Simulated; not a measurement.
Base system: BN in a hypothetical structure (space group P6_422, No. 181; a = 2.595 Å, c = 5.797 Å). Axes: x lies along a and z along c of the hexagonal cell.

The change: the cell is compressed by 0.96 % along y with no lateral relaxation, atoms relaxed at fixed cell.

Levels (PAW): PBEsol (420 eV, spin-orbit coupling left out); HSE06 (420 eV, no spin-orbit coupling).

The geometry is relaxed with PBEsol.

- PBEsol band gap: 3.56 eV

Question: Predict the band gap from HSE06.

Answer: The band gap grows by 1.42 eV to 4.98 eV (uncertain: the edge found is a saddle).

Higher levels are single points at the geometry relaxed with the first level. HSE06 was sampled on its mesh, a few special points and the semilocal edge points, so its gap is an upper bound. Relaxations can't break the symmetry they start with, and stability was not tested. The base started in P3_121 and relaxed to P6_422 at this level.
